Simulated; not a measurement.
Worked example: zone-centre phonon calculation of CsNbN2 (Fd-3m, 8 atoms in the cell).

Method: LDA (PW92), default PAW files made with PBE (plane waves).

```
CsNbN2
1.0
    0.00000     4.46772     4.46772
    4.46772     0.00000     4.46772
    4.46772     4.46772     0.00000
Cs Nb N
2 2 4
Direct
  0.25000   0.25000   0.25000
  0.00000   0.00000   0.00000
  0.75000   0.75000   0.75000
  0.50000   0.50000   0.50000
  0.62500   0.62500   0.62500
  0.12500   0.62500   0.62500
  0.62500   0.62500   0.12500
  0.62500   0.12500   0.62500
```

Reference input (self-consistent single point, DFT, LDA (PW92), plane waves, default PAW files made with PBE): basis.ecutwfc = 30.9 Ry; kpoints.mp_grid.grid = 5 5 5; hamiltonian.xc = lda; hamiltonian.pseudopotentials = {kind: paw} (the program's default PAW files); scf.occupations.method = fermi_dirac; scf.occupations.width = 0.0015 Ry. This run's input differs from it in these lines:

Input:
```diff
@@ -18,3 +18,3 @@
 kpoints:
-  mp_grid: { grid: [5, 5, 5] }
+  mp_grid: { grid: [6, 6, 6] }
 hamiltonian:
@@ -23,7 +23,8 @@
 scf:
-  occupations: { method: fermi_dirac, width: 0.0015 Ry }
-output:
-  forces: true
-  eigenvalues: true
-  stress: true
+  occupations: { method: fixed }
+phonons:
+  method: dfpt
+  qmesh: [1, 1, 1]
+  dielectric: true
+  rigid_motions: translations
```

The program printed (abridged):

```
SCF iter   1: F=—  HF=-21397.277262 eV  |F-HF|=—  |Δ(HF+E_count)|=         —  Δρ=6.43e-3  dr2=6.81e-2  ethr=1.77e-3  ⟨swp⟩=5.3  Hψ=10404  notcnv=0  defer=381
all-band conjugate gradients solve this SCF's bands
preconditioner: auto → Resta (q_TF=auto, 2.300 Å⁻¹)
SCF iter   2: F=—  HF=-21397.265507 eV  |F-HF|=—  |Δ(HF+E_count)|=   1.18e-2  Δρ=3.28e-3  dr2=1.50e-2  ethr=1.06e-4  ⟨swp⟩=2.0  Hψ=4843  notcnv=0  defer=408
   [... lines left out ...]
SCF iter   5: F=—  HF=-21397.261308 eV  |F-HF|=—  |Δ(HF+E_count)|=   8.39e-5  Δρ=6.16e-5  dr2=1.11e-5  ethr=6.15e-7  ⟨swp⟩=3.0  Hψ=4483  notcnv=0  defer=350
SCF iter   6: F=—  HF=-21397.261303 eV  |F-HF|=—  |Δ(HF+E_count)|=   5.19e-6  Δρ=9.60e-6  dr2=2.48e-7  ethr=1.74e-8  ⟨swp⟩=2.0  Hψ=3657  notcnv=0  defer=309
SCF iter   7: F=—  HF=-21397.261424 eV  |F-HF|=—  |Δ(HF+E_count)|=   1.21e-4  Δρ=1.48e-6  dr2=5.59e-9  ethr=3.88e-10  ⟨swp⟩=2.0  Hψ=4239  notcnv=0  defer=290
SCF iter   8: F=-21397.261424 eV  HF=-21397.261424 eV  |F-HF|=2.18e-11  |Δ(HF+E_count)|=   1.47e-9  Δρ=2.58e-7  dr2=9.64e-11  ethr=1.00e-12  ⟨swp⟩=16.5  Hψ=21463  notcnv=0
SCF 1 converged in 8 iterations: F = -21397.261424 eV  dr2 = 9.64e-11
DFPT response loops at Γ: preconditioner auto → Resta (q_TF=auto, 2.300 Å⁻¹)  ε∞=6.1 (no band partly filled) …
── the response to a field inside a basis, on 6×6×6 k-points: an SCF that follows is theirs, and a resumed run solves both again ──
Crystal: 8 atoms, lattice volume = 178.356 Å³
Bands: 33, of which v1, the nominal top of the filled ones, is band 32 counted from 1 (31 counted from 0)
k-points: 28 of 216 (irreducible under 12 space group operations)
Initial density: handed on by an earlier stage of this run
Initial wavefunctions: pseudopotential atomic-orbital guess (no wavefunctions were taken with the density)
   [... lines left out ...]
WARN: field response: ε∞ stands inside a basis, on 6×6×6 points …
WARN: on the 12×12×12 q-mesh 26 entries of the irreducible table, 1.927e-1 modes per cell, the lowest at -47.11 cm⁻¹, stand at or below zero and are read as no …
Free energy (F): -21397.261424 eV
Fermi energy:    6.953003 eV
   [... lines left out ...]
  largest difference from the sums on the solved wave vectors: F 7.94e-1 eV, S 1.30e-3 and C_V 4.95e-4 eV/K
  zero-point energy: 0.407654 eV/cell   skipped modes (ω ≤ 0): 29, of them read as no rigid motion or as one in doubt …
```

The run took 12 iterations in all over two self-consistent cycles, 8 of them in the first. The printed zero-point energy rests on force constants from the zone centre alone and leaves out the imaginary modes, so it is no converged value.

Summary of the result:
- Free energy E − TS (on the zero of these files) = -21397.2614 eV
- Top of the valence band (on the code's own zero) = 6.95 eV
- Gap on the k-point mesh = 1.61 eV
- Zone-centre frequencies (cm⁻¹; negative means imaginary) = -47, -47, -47, 0, 0, 0, 14, 14, 14, 53, 53, 53, 327, 327, 327, 329, 329, 345, 345, 345, 618, 618, 618, 1028
- ε∞ at this k-point mesh, which may be far from converged in small-gap cells (xx, yy, zz) = 7.53, 7.53, 7.53
- Born charges at this mesh (mean of the diagonal, e) = Cs 1.37, Cs 1.37, Nb 6.93, Nb 6.93, N -4.15, N -4.15, N -4.15, N -4.15

The starting cell comes from a database of computed structures (which also holds hypothetical and non-ambient phases and stackings), without a prior relaxation at this level. Its lattice was rescaled by up to half a per cent. The three imaginary modes mean that the cubic structure, held by symmetry in this unrelaxed cell, is a saddle and not a minimum at this level. The frequencies listed for the zone centre hold no LO-TO term.

Cost on one core of a shared machine: roughly 10 min.
